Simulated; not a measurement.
For MgTe (model structure, started from the beta GaS type but relaxed away from it, to layers in which each Mg has four Te neighbours and there are no Mg–Mg bonds; P6₃/mmc, No. 194, 8 atoms in the cell), PBE (PAW) gives:

* **lattice constant a**: 4.666 Å
* **lattice parameter c**: 17.268 Å
* **enthalpy of formation**: -0.828 eV/atom

Task: What does PBE-D3(BJ) (plane waves, PAW) give for the same quantities?

Result: 
- lattice constant a: 4.584 Å (drops by 1.8 %)
- lattice parameter c: 15.532 Å (drops by 10 %)
- formation enthalpy: -0.727 eV/atom (moves by +0.101 eV/atom)

Changes are worked out from the printed values.

Unless a cell is named, each level is at its own relaxed cell (PBE 40.70, PBE-D3(BJ) 35.34 Å³/atom).

Levels without +SOC leave out spin–orbit coupling, which shifts energies and cells of such heavy elements.

The program's density-functional and Hartree–Fock values are scalar-relativistic unless marked +SOC, with PAW data made under PBE.

A model structure was made by putting elements into a prototype or built by hand; it is no filed structure, need not be a known phase, and can be a saddle point held by its symmetry.
